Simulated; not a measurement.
A free zigzag chain of Sb atoms, off equilibrium:

```yaml
crystal:
  lattice:
    - [13.00000, 0.00000, 0.00000]
    - [0.00000, 11.00000, 0.00000]
    - [0.00000, 0.00000, 4.76000]
  atoms:
    - { symbol: Sb, position: [0.44077, 0.50000, 0.00000] }
    - { symbol: Sb, position: [0.55923, 0.50000, 0.50000] }
```

The numbers are results of PBE (plane waves to 420 eV, PAW), not measurements. Mesh 1×1×64. No spin polarisation, so a magnetic state wasn't tested. Isolated but for its images some 11 Å away. A hypothetical model. Values not marked SOC lack spin–orbit coupling. Fermi–Dirac width 0.02 eV.

Problem. What forces act on the atoms (eV/Å, in the order given)?

Solution. 
```tsv
atom	Fx	Fy	Fz
Sb1	-0.724	0.000	0.000
Sb2	0.724	0.000	0.000
```
